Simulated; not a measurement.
Base system: TiC in the rock salt structure (space group Fm-3m, No. 225; relaxed with 0.1 eV smearing).

```xyz
2
Lattice="0.0000 2.1467 2.1467 2.1467 0.0000 2.1467 2.1467 2.1467 0.0000" Properties=species:S:1:pos:R:3 pbc="T T T"
Ti     0.0000     0.0000     0.0000
C      2.1467     2.1467     2.1467
```

Cartesian axes are those of the cell as printed.

All numbers come from DFT with PBEsol, PAW potentials and a 420 eV plane-wave cutoff, no spin-orbit coupling.

Strains are applied to the cell with all other strain components held at zero, and any free atomic positions relax.

One change was made to it. Results:

| quantity | base | after |
|---|---|---|
| energy relative to the base (free energy F) | 0 meV/atom | +17 meV/atom |
| pressure (mean of the normal stresses, compression positive) | 0.0 GPa | 9.2 GPa |

Question: Which change produced these results?
A. uniaxial strain ε_zz = −1.50 %
B. uniaxial strain ε_zz = −3.00 %
C. uniaxial strain ε_zz = +1.50 %
D. uniaxial strain ε_zz = −1.00 %

Answer: B, uniaxial strain ε_zz = −3.00 %. For comparison, the energy relative to the base in the other runs: uniaxial strain ε_zz = −1.00 % gives +1.8 meV/atom; uniaxial strain ε_zz = −1.50 % gives +4.1 meV/atom; uniaxial strain ε_zz = +1.50 % gives +3.6 meV/atom.

Stability against distortions was not tested. All final runs are without spin polarisation.
